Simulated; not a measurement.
Defect migration in 4H silicon carbide: interstitial C, neutral cell. Method: PBE, PAW (plane waves to 420 eV).

Cell of 72 host sites held at the relaxed PBE lattice; the Γ point alone; Fermi-Dirac width 0.01 eV, spin-restricted; finite-size errors left in. Energies are static. The charge state is imposed; whether it is stable for some Fermi level was not computed. Sites that were not tried may lie lower. The start lies 0.46 eV above the lowest site run (PBE, single points on the 2×2×2 mesh given below; 0.59 eV at the Γ point alone).

Barriers: single points on a 2×2×2 k-point mesh shifted by half a step along c at the bands' geometries.

The step: several atoms move together, Si the farthest (a rearrangement that moves the defect's centre by under 1 Å). Atoms about the jump, Cartesian Å from the middle of the jump, before and after:

```
atom     x0     y0     z0     x1     y1     z1
----  -----  -----  -----  -----  -----  -----
Si1    0.13  -0.23   0.00  -0.13   0.23   0.00
C2     1.24   0.94  -0.57   1.44   0.60  -0.57
C3     0.24   0.06   1.79   0.17   0.18   1.79
C4    -1.30  -0.75  -0.96  -1.30  -0.75  -0.96
C5     1.84  -0.51  -1.07   2.04  -0.70  -1.15
C6     0.41   2.12  -1.15   0.48   1.85  -1.07
Si7    0.29  -1.70   2.30   0.28  -1.64   2.22
Si8   -1.28   1.06   2.22  -1.33   1.11   2.30
Si9   -1.26  -2.54  -0.35  -1.24  -2.53  -0.35
Si10  -2.81   0.19  -0.35  -2.83   0.18  -0.35
Si11   1.83   1.06   2.12   1.84   1.06   2.12
Si12   1.83  -2.47  -0.34   1.88  -2.46  -0.39
Si13  -1.19   2.85  -0.39  -1.22   2.82  -0.34
C14   -1.24  -2.52   1.56  -1.25  -2.51   1.55
C15   -2.80   0.18   1.55  -2.81   0.19   1.56
Si16  -1.22  -0.70  -2.89  -1.21  -0.71  -2.89
C17    1.86  -2.50   1.56   1.85  -2.45   1.52
C18   -1.20   2.83   1.52  -1.23   2.86   1.56
Si19   3.40   0.29  -0.36   3.42   0.25  -0.37
Si20   1.93   2.84  -0.37   1.95   2.80  -0.36
C21    0.33  -3.36  -0.99   0.34  -3.35  -0.99
C22   -2.74   1.97  -0.99  -2.74   1.96  -0.99
```

Question: Predict the transition state.

Answer: 
| atom | x | y | z |
|---|---|---|---|
| Si1 | -0.04 | -0.01 | 0.03 |
| C2 | 1.32 | 0.79 | -0.59 |
| C3 | 0.16 | 0.11 | 1.80 |
| C4 | -1.33 | -0.75 | -0.96 |
| C5 | 1.91 | -0.61 | -1.13 |
| C6 | 0.41 | 2.00 | -1.13 |
| Si7 | 0.25 | -1.69 | 2.26 |
| Si8 | -1.35 | 1.08 | 2.26 |
| Si9 | -1.29 | -2.54 | -0.36 |
| Si10 | -2.86 | 0.18 | -0.36 |
| Si11 | 1.80 | 1.06 | 2.10 |
| Si12 | 1.82 | -2.45 | -0.37 |
| Si13 | -1.23 | 2.83 | -0.38 |
| C14 | -1.28 | -2.52 | 1.55 |
| C15 | -2.84 | 0.18 | 1.55 |
| Si16 | -1.24 | -0.70 | -2.90 |
| C17 | 1.82 | -2.48 | 1.53 |
| C18 | -1.25 | 2.84 | 1.53 |
| Si19 | 3.37 | 0.27 | -0.38 |
| Si20 | 1.90 | 2.81 | -0.38 |
| C21 | 0.30 | -3.36 | -1.00 |
| C22 | -2.77 | 1.96 | -1.00 |
All atoms, far ones too, are shifted together by a few hundredths of an Å, mostly along −x; this rigid drift has no physical meaning. The saddle lies 0.043 eV above the start and 0.043 eV above the end. At the Γ point alone the barrier is 0.09 eV, so it is uncertain by about its own size. The program found a first-order saddle point.
